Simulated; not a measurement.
Abridged output:

```
Pseudopotential: Ir, paw, valence charge 17
Pseudopotential: Mg, paw, valence charge 10
Crystal: 5 atoms, lattice volume = 92.178 Å³
Basis set: ecut = 420 eV, 1835 PW (Γ), exchange–correlation on 60×60×72 points (8 copies of the dense FFT grid, shifted against one another)
Bands: 37, of which v1, the nominal top of the filled ones, is band 32 counted from 1 (31 counted from 0)
Symmetry: 12 space group operations
k-points: 143 of 1296
Functional: x = pbe(κ = 0.804, μ = 0.2195149727645171), c = pbe(β = 0.06672455060314922)
SCF iter   1: F=—  HF=-29642.729885 eV  |F-HF|=—  |Δ(HF+E_count)|=         —  Δρ=6.02e-3  dr2=1.39e-2  ethr=1.77e-3  ⟨swp⟩=6.2  Hψ=19044  notcnv=0
SCF iter   2: F=—  HF=-29642.730643 eV  |F-HF|=—  |Δ(HF+E_count)|=   7.58e-4  Δρ=2.40e-3  dr2=7.35e-3  ethr=2.17e-5  ⟨swp⟩=2.1  Hψ=10656  notcnv=0  defer=21
SCF 1 converged in 8 iterations: F = -29642.728753 eV  dr2 = 1.53e-10
SCF converged after 8 iterations
Free energy (F): -29642.728753 eV
Internal energy: -29642.696124 eV  (E = F + TS)
E sigma→0 (E₀):  -29642.712439 eV
Entropy (-TS):   -0.032629 eV (-6.526 meV/atom)
Fermi energy:    10.945997 eV
--- Forces (eV/Å), atoms counted from 1 ---
  atom   1  Ir    -0.00000000     0.00000000    -0.00057673
  atom   2  Ir     0.00000000    -0.00000000     0.00057673
  atom   3  Mg    -0.00000000    -0.00000000     0.00000000
  atom   4  Mg    -0.00000000     0.00000000     0.00008806
  atom   5  Mg     0.00000000    -0.00000000    -0.00008806
--- Stress (GPa, compression-positive) ---
        0.001572       0.000000      -0.000000
       -0.000000       0.001572       0.000000
       -0.000000       0.000000      -0.003007
  P = ⅓ Tr σ = 0.0000 GPa (0.000 kbar)
```

**Question.** What was computed, and what are the main results?

**Answer.** Mg3Ir2 (space group P-3m1, No. 164; a hypothetical phase, not in the database extracts checked), 5 atoms in the cell, with PBE (PAW; 420 eV plane waves; no spin-orbit coupling). The last SCF converged to F = -29642.728753 eV, or -5928.5458 eV per atom, at a pressure of 0.00 GPa. The total energy compares only with runs of the same code, potentials and settings.

Spin-orbit coupling, missing from the scalar runs, can matter with Ir. Stability against distortions was not tested. The final runs are not spin-polarised. The cell was made from Mg3Sb2 by this change: Sb → Ir; the result is a hypothetical phase, not in the database extracts checked. Mg3Ir2 changed shape or symmetry markedly on relaxing and may have left the parent's structure type.
